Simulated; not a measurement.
Consider GaN in the zinc blende structure (space group F-43m, No. 216; a = 4.549 Å). Axes: x, y, z lie along the cube axes.

Computed with PBE, PAW, 420 eV (no spin-orbit coupling).

Base values:

The band gap is 1.54 eV.

Modification: a free-standing slab of 5 layers (10 atoms, 2 a layer) is cut normal to [110], with 15 Å of vacuum and the in-plane cell held at bulk.

### Question
Estimate the effect on the gap character.

### Answer
The gap character amounts to indirect, Γ–Z (40 % along) → Γ.

### Question
How does this affect the excess energy per area of both faces?

### Answer
The excess energy per area of both faces (slab less bulk energy over the cell's area: twice a surface energy) amounts to 3.41 J/m².

### Question
How does this affect the band gap?

### Answer
The band gap shrinks by 0.13 eV (1.54 eV → 1.41 eV).

The excess energy carries the mismatch between the slab's and the bulk's meshes. No phonon test of stability was made. This is not the structure that GaN has at room temperature and ambient pressure. k-point labels follow each cell's own Brillouin zone.
